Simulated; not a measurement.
Starting structure for N on the 1x1 (0001) surface of Ti3Al (cut with top plane Al + 3 Ti), one in a 1x1 cell, started at the site 'bridge Ti-Ti (span 3.0 Å)'.

Host crystal: Ti3Al, a metal or without a clear band gap (PBE).

```yaml
crystal:
  lattice:
    - [5.75552, 0.00000, 0.00000]
    - [-2.87776, 4.98443, 0.00000]
    - [0.00000, 0.00000, 26.00000]
  atoms:
    - { symbol: Al, position: [0.66667, 0.33333, 0.36313] }
    - { symbol: Ti, position: [0.17385, 0.82615, 0.36972] }
    - { symbol: Ti, position: [0.17385, 0.34770, 0.36972] }
    - { symbol: Ti, position: [0.65230, 0.82615, 0.36972] }
    - { symbol: Al, position: [0.33333, 0.66667, 0.45711] }
    - { symbol: Ti, position: [0.33793, 0.16896, 0.45293] }
    - { symbol: Ti, position: [0.83104, 0.66207, 0.45293] }
    - { symbol: Ti, position: [0.83104, 0.16896, 0.45293] }
    - { symbol: Al, position: [0.66667, 0.33333, 0.54289] }
    - { symbol: Ti, position: [0.16896, 0.83104, 0.54707] }
    - { symbol: Ti, position: [0.16896, 0.33793, 0.54707] }
    - { symbol: Ti, position: [0.66207, 0.83104, 0.54707] }
    - { symbol: Al, position: [0.33333, 0.66667, 0.63687] }
    - { symbol: Ti, position: [0.34770, 0.17385, 0.63028] }
    - { symbol: Ti, position: [0.82615, 0.65230, 0.63028] }
    - { symbol: Ti, position: [0.82615, 0.17385, 0.63028] }
    - { symbol: N, position: [0.08693, 0.91307, 0.70072] }
```

The numbers are results of PBE (plane waves to 420 eV, PAW), not measurements.

Slab: 17 atoms, 7.1 Å thick at the start under the adsorbate (thin: gaps and levels are the slab's own); k 6x6x1, smearing 0.1 eV, dipole-corrected; 8 atoms held, the rest relaxed; start symmetry kept, larger cells not searched; no spin, no spin-orbit, no U, no dispersion correction. Held atoms (counted from 1): 1, 2, 3, 4, 5, 6, 7, 8.

Task: Which atoms move most when this structure relaxes, how far, and what energy is gained?

Result: the energy falls by 4.15 eV. At the end it is bonded to 3 Ti. In PBE it is, or lies within 0.03 eV of, the lowest of the starts that converged. Moves over a fifth of the largest (Å, atoms counted from 1):

| atom | Δx | Δy | Δz |
|---|---|---|---|
| N17 | -0.75 | 0.43 | -0.79 |

Path of the relaxation:

```tsv
step	E − E_final (eV)	largest force component (eV/Å)
1	4.147	5.142
2	2.505	4.869
4	1.045	0.808
5	0.744	1.255
6	0.362	1.327
7	0.100	0.498
9	0.001	0.054
10	0.000	0.014
```
